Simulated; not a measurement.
The parent structure is BeS in the zinc blende structure (space group F-43m, No. 216; a = 4.838 Å). Axes: x, y, z lie along the cube axes.

Level of theory: PBEsol/PAW, spin-orbit coupling left out.

Base values:

| Property | Value |
|---|---|
| Band gap | 2.91 eV |
| Valence-band top at Γ | 0.00, 0.00, 0.00 eV |

One thing is altered: compressive biaxial strain of 3.00 % in the plane normal to [001], as in epitaxy on a mismatched substrate; the out-of-plane cell vector and the atoms relax.

Task: What happens to the band gap, ratio −ε⊥/ε∥ and valence-band top at Γ?

Result: The band gap falls by 0.34 eV, from 2.91 eV to 2.57 eV; the ratio −ε⊥/ε∥ amounts to 0.79; the valence-band top at Γ (three highest levels, from the VBM) becomes 0.00, 0.00, -0.33 eV (base: 0.00, 0.00, 0.00 eV).

No phonon test of stability was made.
